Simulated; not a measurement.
LiCl: response to strain

The parent structure is LiCl in the rock salt structure (space group Fm-3m, No. 225; a = 5.064 Å). Axes: x, y, z lie along the cube axes.

Strains are applied to the cell and any free atomic positions relax; under biaxial strain the out-of-plane vector relaxes too.

The values are results of PBEsol, no spin-orbit coupling, not measurements.

Candidates:
(a) biaxial strain +1.67 %, plane normal [111], relaxed out of plane
(b) biaxial strain +2.08 %, plane normal [111], relaxed out of plane
(c) biaxial strain −0.42 %, plane normal [111], relaxed out of plane
(d) biaxial strain −1.25 %, plane normal [111], relaxed out of plane
(e) biaxial strain +0.42 %, plane normal [111], relaxed out of plane

Notes on the quantities. in-plane stress: mean in-plane stress (compression positive).

**Question.** Order them by in-plane stress, lowest first.

**Answer.** (b) biaxial strain +2.08 %, plane normal [111], relaxed out of plane (-1.5 GPa), (a) biaxial strain +1.67 %, plane normal [111], relaxed out of plane (-1.2 GPa), (e) biaxial strain +0.42 %, plane normal [111], relaxed out of plane (-0.3 GPa), (c) biaxial strain −0.42 %, plane normal [111], relaxed out of plane (+0.3 GPa), (d) biaxial strain −1.25 %, plane normal [111], relaxed out of plane (+1.0 GPa)

No phonon test of stability was made.
